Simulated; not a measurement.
Terminations of the (111) surface of silicon (Si plane on top), measured from the surface 'H on every top atom'. Atoms come from or go to: H: ½ H2(g), Si: silicon. ΔE is the energy of forming the row's surface from that one (negative: more stable at these reservoirs); the vacuum level's shift is aligned on the shared bottom. No zero-point or thermal terms. These are constructed structures in small cells; real faces may alloy, dewet or reconstruct in larger ones, and not all known structures of the face are among them. Slabs of about 10 Å, Fermi-Dirac smearing of 0.025 eV. Bottom of the slabs: one H an atom. Relaxed from the named starts with such symmetry as they have, on meshes of like density; energies extrapolated to zero smearing; spin only where a row says so; no spin-orbit coupling, no U. Brackets mark spin-polarised runs, whose order is one that fits the cell. A dash marks a value that is undefined for that row (no clear gap, or no work function of a gapped slab) or was not read reliably on its mesh.

All values below come from PBE (plane waves to 420 eV, PAW).

| surface | atoms added per 1x1 | ΔE per 1x1 (eV) | slab gap (eV) | shift of the vacuum level (eV) | work function (eV) |
|---|---|---|---|---|---|
| (√3x√3)R30° T4 adatoms [spin start, no net moment] | -1 H, +0.333 Si | 0.95 | – | 0.13 | 4.30 |
| c(2x4) T4 adatoms | -1 H, +0.25 Si | 0.95 | – | 0.18 | – |
| c(2x8) T4 adatoms | -1 H, +0.25 Si | 0.95 | … | 0.18 | – |
| 3x3 dimer-adatom-stacking-fault structure | -1 H, -0.222 Si | 0.96 | – | -0.35 | 4.28 |
| 2x2 T4 adatoms | -1 H, +0.25 Si | 0.96 | – | 0.18 | – |
| 5x5 dimer-adatom-stacking-fault structure | -1 H | 0.92 | – | -0.06 | 4.31 |
| H on every top atom | none | 0.00 | 1.13 | 0.00 | – |

Task: Fill in the missing entries.

Result: 
- c(2x8) T4 adatoms, slab gap (eV): 0.56
